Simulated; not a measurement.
Input:

```
GaN
1.0
    0.05502     2.24772     2.24772
    2.24772     0.05502     2.24772
    2.24772     2.24772     0.05502
Ga N
1 1
Cartesian
  0.00918   0.00918   0.00918
  1.12843   1.12843   1.12843
```

Method: r2SCAN with spin-orbit coupling, rigid bands (plane waves, PAW). Condition of this run: biaxial stress in (111) of 12 GPa (compression positive) (the target of the relaxation). Geometry: cell and atoms relaxed with PBEsol, then loaded as said.

### Question
What conductivity effective mass do dilute holes have at 300 K?

### Answer
0.80 mₑ.

### Question
What conductivity effective mass do dilute electrons have at 300 K?

### Answer
0.197 mₑ.

### Question
And the band gap?

### Answer
2.29 eV at this level; semilocal functionals usually fall short of the measured gap.

Rigid bands, one relaxation time for all states, no polarons. The masses come from the conductivity averaged over directions; under this load the holes are much heavier along [111] than in the (111) plane. Geometry: cell and atoms relaxed with PBEsol.

This is zinc-blende GaN, a metastable form whose symmetry the load lowers to R3m. The form stable at room temperature and pressure is wurtzite (space group No. 186).
